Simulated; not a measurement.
## Response to strain in Sn

Start from Sn in the diamond structure (space group Fd-3m, No. 227; a = 6.6558 Å; relaxed with 0.1 eV smearing). Axes: x, y, z lie along the cube axes.

Strains are applied to the cell and any free atomic positions relax; under biaxial strain the out-of-plane vector relaxes too.

Calculations: unnamed code, PBE, PAW, cutoff 420 eV, without spin-orbit coupling, earlier PAW set.

Notes on the quantities. pressure: mean of the normal stresses, compression positive; energy relative to the base: free energy F.

```csv
change,space group,pressure,shortest interatomic distance,energy relative to the base
base,Fd-3m (No. 227),0.0 GPa,2.882 Å,0 meV/atom
"biaxial strain +1.17 %, plane normal [001], relaxed out of plane",I4_1/amd (No. 141),-0.4 GPa,2.894 Å,+1.7 meV/atom
"biaxial strain +0.92 %, plane normal [110], relaxed out of plane",Imma (No. 74),-0.4 GPa,2.890 Å,+1.4 meV/atom
"biaxial strain +0.98 %, plane normal [111], relaxed out of plane",R-3m (No. 166),-0.5 GPa,2.886 Å,(withheld)
"biaxial strain +1.39 %, plane normal [111], relaxed out of plane",R-3m (No. 166),(withheld),2.887 Å,(withheld)
isotropic strain −1.86 %,Fd-3m (No. 227),(withheld),2.828 Å,+14 meV/atom
isotropic strain −0.31 %,Fd-3m (No. 227),0.3 GPa,2.873 Å,+0.4 meV/atom
uniaxial strain ε_xx = −2.39 %,I4_1/amd (No. 141),0.9 GPa,2.859 Å,+3.7 meV/atom
uniaxial strain ε_xx = −2.10 %,I4_1/amd (No. 141),0.8 GPa,2.862 Å,+2.9 meV/atom
uniaxial strain ε_xx = +2.64 %,I4_1/amd (No. 141),-0.9 GPa,2.908 Å,+4.2 meV/atom
```

Q: Some entries are withheld; estimate them.

A: 
- biaxial strain +0.98 %, plane normal [111], relaxed out of plane, energy relative to the base: +1.6 meV/atom
- biaxial strain +1.39 %, plane normal [111], relaxed out of plane, pressure: -0.7 GPa
- biaxial strain +1.39 %, plane normal [111], relaxed out of plane, energy relative to the base: +3.3 meV/atom
- isotropic strain −1.86 %, pressure: 2.3 GPa

A biaxial case was relaxed in a doubled cell and then solved in the primitive one. Whether these cells are dynamically stable was not tested.
